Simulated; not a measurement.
Starting structure for a constructed model of the (100) surface of rock-salt TaC, a layer of W, one atom over each Ta (bottom of the slab: a bare face, its two planes held).

```yaml
crystal:
  lattice:
    - [3.16473, 0.00000, 0.00000]
    - [0.00000, 3.16473, 0.00000]
    - [0.00000, 0.00000, 31.00000]
  atoms:
    - { symbol: C, position: [0.00000, 0.00000, 0.26405] }
    - { symbol: Ta, position: [0.50000, 0.50000, 0.26405] }
    - { symbol: C, position: [0.50000, 0.50000, 0.33624] }
    - { symbol: Ta, position: [0.00000, 0.00000, 0.33624] }
    - { symbol: C, position: [0.00000, 0.00000, 0.40842] }
    - { symbol: Ta, position: [0.50000, 0.50000, 0.40842] }
    - { symbol: C, position: [0.50000, 0.50000, 0.48061] }
    - { symbol: Ta, position: [0.00000, 0.00000, 0.48061] }
    - { symbol: C, position: [0.00000, 0.00000, 0.55280] }
    - { symbol: Ta, position: [0.50000, 0.50000, 0.55280] }
    - { symbol: C, position: [0.50000, 0.50000, 0.62498] }
    - { symbol: Ta, position: [0.00000, 0.00000, 0.62498] }
    - { symbol: W, position: [0.00000, 0.00000, 0.73595] }
```

Calculation: PBE (plane waves to 420 eV, PAW).

Model: 13-atom slab, 14.6 Å thick at the start, 12x12x1 mesh, Fermi-Dirac 0.1 eV, dipole correction, 4 atoms held, the rest relaxed; held to the start's symmetry, so lower structures may exist; no spin, no spin-orbit, no U. Held atoms (counted from 1): 1, 2, 3, 4.

Which atoms move most when this structure relaxes, how far, and what energy is gained?

the energy falls by 0.55 eV. In PBE it lies 2.84 eV a 1x1 cell over the lowest computed structure of the same composition (a layer of W, one atom over each C). Moves over a fifth of the largest (Å, atoms counted from 1):

```
atom    Δx    Δy     Δz
----  ----  ----  -----
W13   0.00  0.00  -0.64
```

Path of the relaxation:

```tsv
step	E − E_final (eV)	largest force component (eV/Å)
1	0.551	0.959
2	0.312	0.914
3	0.120	0.721
4	0.013	0.305
6	0.007	0.223
7	0.000	0.058
8	0.000	0.030
9	0.000	0.010
```
